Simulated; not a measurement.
The starting structures come from a database of crystals and need not be the phases stable at ambient conditions.

## Evanescent states of CsGeCl$_{3}$ (R3m, not sure to be the ambient phase, 5 atoms a cell, 32.6 Å³ an atom) along the normal of (001)

Computed with r2SCAN (plane waves, PAW).

No gap correction and no spin-orbit coupling; mid-gap values are interpolated between computed energies.

Energies count from the valence-band top; κ is the least over a 6×6 mesh across the current.

```tsv
E (eV)	κ (1/Å)	where
0.07	0.068	Γ
0.20	0.114	Γ
0.33	0.142	Γ
0.46	0.163	Γ
0.58	[?]	Γ
0.71	[?]	Γ
0.84	[?]	Γ
0.97	[?]	Γ
1.10	[?]	Γ
1.24	[?]	Γ
1.36	[?]	Γ
1.50	[?]	Γ
1.62	[?]	Γ
1.75	[?]	Γ
1.89	[?]	Γ
2.02	0.168	Γ
2.15	0.148	Γ
2.27	0.120	Γ
2.40	0.016	Γ
```

**Question.** Complete the blanks.

**Answer.** 
- 0.58, κ (1/Å): 0.179
- 0.71, κ (1/Å): 0.191
- 0.84, κ (1/Å): 0.200
- 0.97, κ (1/Å): 0.206
- 1.10, κ (1/Å): 0.210
- 1.24, κ (1/Å): 0.211
- 1.36, κ (1/Å): 0.211
- 1.50, κ (1/Å): 0.208
- 1.62, κ (1/Å): 0.202
- 1.75, κ (1/Å): 0.194
- 1.89, κ (1/Å): 0.183
